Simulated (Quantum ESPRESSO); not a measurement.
Quantum ESPRESSO run on a sheet of ZrS₂ (3 atoms in the cell): self-consistent single point.

Level of theory: PBE-D2, GBRV 1.5 ultrasoft (PBE) pseudopotentials (plane waves; Quantum ESPRESSO).

```xyz
3
Lattice="3.6250 0.0000 0.0000 -1.8125 3.1393 0.0000 0.0000 0.0000 16.9473" Properties=species:S:1:pos:R:3 pbc="T T T"
Zr     0.0244     0.0215     8.4691
S      0.0016     2.1234     9.9850
S      1.7865     0.9944     6.9669
```

Reference input (self-consistent single point, DFT, PBE, plane waves, GBRV 1.5 ultrasoft (PBE) pseudopotentials): ecutwfc = 40 Ry; ecutrho = 320 Ry; occupations = smearing; smearing = fd; degauss = 0.0073499 Ry; potentials = {Zr: zr_pbe_v1.uspp.F.UPF, S: s_pbe_v1.4.uspp.F.UPF}; K_POINTS = automatic 9 9 1 0 0 0; conv_thr = 1e-11 Ry; mixing_beta = 0.3. This run's input differs from it in these lines:

```diff
@@ -17,2 +17,3 @@
    degauss = 0.0073499
+   vdw_corr = 'grimme-d2'
 /
```

Output, abridged:

```
     Self-consistent Calculation

     iteration #  1     ecut=    40.00 Ry     beta= 0.30

     Threshold (ethr) on eigenvalues was too large:
     Diagonalizing with lowered threshold

     negative rho (up, down):  6.175E-02 0.000E+00

     total energy              =    -147.71231443 Ry
     estimated scf accuracy    <       0.19985195 Ry

     iteration #  2     ecut=    40.00 Ry     beta= 0.30

     negative rho (up, down):  6.250E-02 0.000E+00

     total energy              =    -147.72340813 Ry
     estimated scf accuracy    <       0.04005635 Ry

     iteration #  3     ecut=    40.00 Ry     beta= 0.30

     negative rho (up, down):  6.319E-02 0.000E+00

     total energy              =    -147.72822242 Ry
     estimated scf accuracy    <       0.00756580 Ry

   [... 10 blocks of this kind left out ...]

     iteration # 14     ecut=    40.00 Ry     beta= 0.30

     negative rho (up, down):  6.388E-02 0.000E+00

     total energy              =    -147.72972163 Ry
     estimated scf accuracy    <          3.0E-11 Ry

     iteration # 15     ecut=    40.00 Ry     beta= 0.30

     negative rho (up, down):  6.388E-02 0.000E+00
     End of self-consistent calculation

     the Fermi energy is    -1.1980 ev

!    total energy              =    -147.72972164 Ry
     estimated scf accuracy    <          9.2E-12 Ry
     smearing contrib. (-TS)   =      -0.00007873 Ry
     internal energy E=F+TS    =    -147.72964290 Ry

     Dispersion Correction     =      -0.03946369 Ry

     convergence has been achieved in  15 iterations

     negative rho (up, down):  6.388E-02 0.000E+00

     Forces acting on atoms (cartesian axes, Ry/au):

     atom    1 type  1   force =    -0.00441186   -0.00244283    0.00647146
     atom    2 type  2   force =    -0.00197459   -0.00863407   -0.01802588
     atom    3 type  2   force =     0.00638645    0.01107690    0.01155441

     Total force =     0.027707     Total SCF correction =     0.000012

     negative rho (up, down):  6.388E-02 0.000E+00
          total   stress  (Ry/bohr**3)                   (kbar)     P=       -5.13
  -0.00000600   0.00000565  -0.00001827           -0.88        0.83       -2.69
   0.00000565  -0.00003313  -0.00004317            0.83       -4.87       -6.35
  -0.00001827  -0.00004317  -0.00006539           -2.69       -6.35       -9.62

   JOB DONE.
```

The run converged in 15 iterations. Against the reference run the largest force goes from 0.484 to 0.516 eV/Å and the gap on the mesh stays at 0.897 eV.

The starting cell was generated: these elements placed on a structure prototype, without a prior relaxation; it need not be a known phase or ordering of this composition. Its atoms were displaced at random.

Cost on one core of a shared machine: roughly 70 s.
